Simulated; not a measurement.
# AlN under a change: tensor shear ε_xy = +0.29 %

Take AlN in the zinc blende structure (space group F-43m, No. 216; a = 4.378 Å) as the base. Axes: x, y, z lie along the cube axes.

Perturbation: a pure shear with ε_xy = ε_yx = 0.0029, atoms relaxed at fixed cell.

Method: PBEsol/PAW, no spin-orbit coupling. Settings: 13×13×13 k-points, 0.05 eV Fermi–Dirac smearing.

```json
[
 {"quantity": "volume per atom", "base": "10.49 Å³", "changed": "10.49 Å³", "shift": "0.00 Å³"},
 {"quantity": "space group", "base": "F-43m (No. 216)", "changed": "Imm2 (No. 44)", "shift": "–"},
 {"quantity": "shortest interatomic distance", "base": "1.896 Å", "changed": "1.894 Å", "shift": "-0.002 Å"},
 {"quantity": "energy relative to the base (free energy F)", "base": "0 meV/atom", "changed": "+0.2 meV/atom", "shift": "+0.2 meV/atom"},
 {"quantity": "pressure (mean of the normal stresses, compression positive)", "base": "-0.01 GPa", "changed": "-0.01 GPa", "shift": "0.00 GPa"},
 {"quantity": "band gap", "base": "3.19 eV", "changed": "3.17 eV", "shift": "-0.026 eV"},
 {"quantity": "gap character", "base": "–", "changed": "indirect, Γ → X", "shift": "–"},
 {"quantity": "smallest direct gap", "base": "4.06 eV", "changed": "4.03 eV", "shift": "-0.03 eV"},
 {"quantity": "electron mass", "base": "0.52 mₑ along k, 0.32 mₑ across (at X)", "changed": "0.52 mₑ along k, 0.32 mₑ across (at X)", "shift": "–"},
 {"quantity": "valence-band top at Γ (three highest levels, from the VBM)", "base": "–", "changed": "0.00, -0.03, -0.05 eV", "shift": "–"},
 {"quantity": "valley order (the lowest conduction-band minima on the path, energy above the VBM, named in the base's zone)", "base": "X along ⟨100⟩ 3.19 eV; Γ 4.06 eV", "changed": "X along [001] 3.17 eV; X along [010] 3.17 eV; Γ 4.03 eV", "shift": "–"},
 {"quantity": "stress (xx, yy, zz, yz, xz, xy; compression positive)", "base": "–", "changed": "(0.00, 0.00, -0.01, 0.00, 0.00, -1.04) GPa", "shift": "–"}
]
```

The cells carry an imposed strain or load. Masses are band curvatures over ±0.01 Å⁻¹ around the edge. Along k means along the line from Γ to the band edge. No phonon test of stability was made. This is not the structure that AlN has at room temperature and ambient pressure. Labels are those of the standard path for the cell's own space group.
